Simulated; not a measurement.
**Defect calculation: V_Al+Ir_Al in fcc Al**

All values below come from PBE, PAW (plane waves to 420 eV). Set-up: 108-site cell; 4×4×4 shifted k-points; start: the Al site; Al 2.86 Å away; no spin–orbit coupling; finite-size errors of tenths of an eV; the relaxation kept the symmetry of the starting site; relaxed from one start, so a lower configuration may exist.

Neighbours after relaxation, in Å: of the emptied site: Al 2.67, Al 2.67, Al 2.67, Al 2.67, Al 2.78, Al 2.78, Al 2.78, Al 2.78 (the shell may go on); of the Ir atom: Al 2.66, Al 2.72, Al 2.72, Al 2.72, Al 2.72, Al 2.76, Al 2.76, Al 2.76 (the shell may go on).

Formation energies E_f are those of the neutral cell. Chemical conditions: host crystal and elements as references (Δμ(Al) = 0.00 eV, Δμ(Ir) = 0.00 eV; Ir taken from its element, since no compound that bounds it was computed at this level; only phases computed here count, gases as isolated molecules at 0 K). Reference phases: Al: fcc Al, Ir: fcc Ir.

The name describes the start; the neighbours show where the atoms ended.

| charge | moment (μB) | point group | largest move off a lattice site (Å) | E_f, host crystal and elements as references (eV) |
|---|---|---|---|---|
| 0 | not spin-polarised | C2v | 0.23 | -1.48 |

Point groups are those of the whole cell at tolerances of 0.03 and 0.1 Å ("near" where only the looser one holds); none is given for unsettled states.

All states together cost about 80 core-minutes (a rough figure).
